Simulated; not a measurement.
Input:

```xyz
2
Lattice="-0.0196 2.7008 2.7360 2.7008 -0.0196 2.7360 2.6813 2.6813 0.0000" Properties=species:S:1:pos:R:3 pbc="T T T"
Ga     0.0000     0.0000    -0.0057
P      1.3406     1.3406     1.3737
```

All values below come from PBEsol with spin-orbit coupling, rigid bands (plane waves, PAW). Condition of this run: uniaxial stress along [110] of 2 GPa (compression positive) (the target of the relaxation). Geometry: cell and atoms relaxed with PBEsol, then loaded as said.

**Question.** What conductivity effective mass do dilute electrons have at 300 K?

**Answer.** 0.41 (x), 0.41 (y), 0.26 (z) mₑ.

**Question.** What conductivity effective mass do dilute holes have at 300 K?

**Answer.** 0.29 (x), 0.29 (y), 0.45 (z) mₑ, from the diagonal of the conductivity tensor along the cubic axes. These aren't the principal masses: the tensor's xy element is nearly as large as xx, so holes are much lighter along the stress axis [110] than along [1-10].

**Question.** And the band gap?

**Answer.** 1.31 eV at this level; semilocal functionals usually fall short of the measured gap.

Rigid bands, one relaxation time for all states, no polarons.
